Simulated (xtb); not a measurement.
xtb 6.7.1, GFN2-xTB: In(H)2(Me)(HNMe2) (CNC.[CH3][InH2]), 17 atoms. The geometry is a generated start, not checked to be a minimum at this level.

```
Property                                                                                                       Result
------------------------  -------------------------------------------------------------------------------------------
method                                                                                                       GFN2-xTB
--acc                                                                                                     1 (default)
--etemp (K)                                                                                             300 (default)
detailed input (--input)  none: ANC optimiser, Lindh (1995) Hessian, microcycle=20, maxdispl=1.0, hlow=0.01 (default)
basis functions                                                                                                    38
valence electrons                                                                                                  32
```

```xyz
17

In    -0.8627    -0.7602    -1.2003
H     -0.1216    -2.2960    -1.0716
H     -2.5262    -0.8302    -0.7710
C     -0.0574     0.7892    -2.5410
H     -0.5114     1.7631    -2.3465
H     -0.2346     0.5370    -3.5886
H      1.0211     0.8742    -2.3985
C      0.8314     1.0083     0.9616
N     -0.2469     0.0316     0.9612
C      0.0562    -1.1143     1.8063
H      1.0814     1.3521     1.9737
H      1.7172     0.5551     0.5137
H      0.5384     1.8647     0.3523
H     -1.0862     0.4795     1.3255
H      0.2653    -0.8209     2.8429
H      0.9264    -1.6307     1.3983
H     -0.7903    -1.8026     1.7822
```

The structure is relaxed from this start with --opt LEVEL for the levels crude, sloppy, loose, lax, normal, tight, vtight, extreme, once each. Up to the end of the extreme run atoms move by at most 1.6 Å along an axis.

Q: Which level is enough to come within 1 meV of the tightest end point?

A: tight: 122 cycles against 185, ending 0.76 meV above.

| level | cycles | energy above the extreme run (meV) | gradient norm (eV/Å) |
|---|---|---|---|
| crude | 1 | 28 | 0.14 |
| sloppy | 1 | 28 | 0.14 |
| loose | 1 | 28 | 0.14 |
| lax | 2 | 28 | 0.083 |
| normal | 68 | 5.5 | 0.013 |
| tight | 122 | 0.76 | 0.0060 |
| vtight | 183 | under 0.01 | 0.0013 |
| extreme | 185 | — | 0.0013 |
